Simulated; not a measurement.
H2S on Cu(111)

Model: Cu(111), 3x3 cell, 3 layers, lowest layer fixed; cell 7.6 x 7.6 Å at 60°; about 4 Å thick over the host's atoms, 9 atoms held. Method: PBE-D3(BJ) (plane waves to 420 eV, PAW). k mesh 4 x 4 x 1. The slab states were run without spin polarisation. No Hubbard U. Slab thickness, cell and mesh are as stated and are not converged limits. Each barrier is the saddle point's height over the relaxed start (climbing-image NEB, finished by a saddle search where needed); no vibrational corrections are included. A partial Hessian shows a single imaginary mode at each top, within the atoms moved. The ends were relaxed from one prepared geometry each.

1. H2S dissociates at its S-H bond, S on Cu and H on Cu (ending with Cu(0)-H(a1), Cu(9)-H(a1), Cu(15)-H(a1), Cu(21)-S(a0)): the path is no single step: it dips on the way, to -0.83 eV against the start (images of the band, not relaxed states), and its highest point lies 0.30 eV over the start, 0.30 eV over the lowest state before it and 1.13 eV over the lowest state after it; reaction energy between the relaxed ends -0.72 eV (the top comes from a saddle search, the energies along the path from an unfinished band). The reagent first adsorbs with -0.60 eV.
2. The adsorbed fragment of H2S loses a further H (ending with Cu(3)-H(a2), Cu(12)-S(a0), Cu(21)-H(a2), Cu(24)-H(a2)), starting from the product of an earlier step (H2S dissociates at its S-H bond, S on Cu and H on Cu (to a Cu site 2.5 Å from the first)): barrier 0.35 eV forward and 0.79 eV back, reaction energy -0.43 eV (the top comes from a saddle search started at the highest image of an unfinished band).
3. The adsorbed fragment of H2S loses a further H (ending with Cu(6)-H(a2), Cu(12)-S(a0), Cu(18)-H(a2), Cu(24)-H(a2)), starting from the product of an earlier step (H2S dissociates at its S-H bond, S on Cu and H on Cu (to a Cu site 2.5 Å from the first)): the path is no single step: it dips on the way, to -0.55 eV against the start (images of the band, not relaxed states), and its highest point lies 0.35 eV over the start, 0.35 eV over the lowest state before it and 0.95 eV over the lowest state after it; reaction energy between the relaxed ends -0.60 eV (the top comes from a saddle search, the energies along the path from an unfinished band).

Steps 2 and 3 are alternatives, not successive steps: both break the same S-H bond over the same saddle point and differ in where the atoms end. Negative energies mean that energy is released. Adsorption energies are against the free molecule and the surface state that the step starts from.
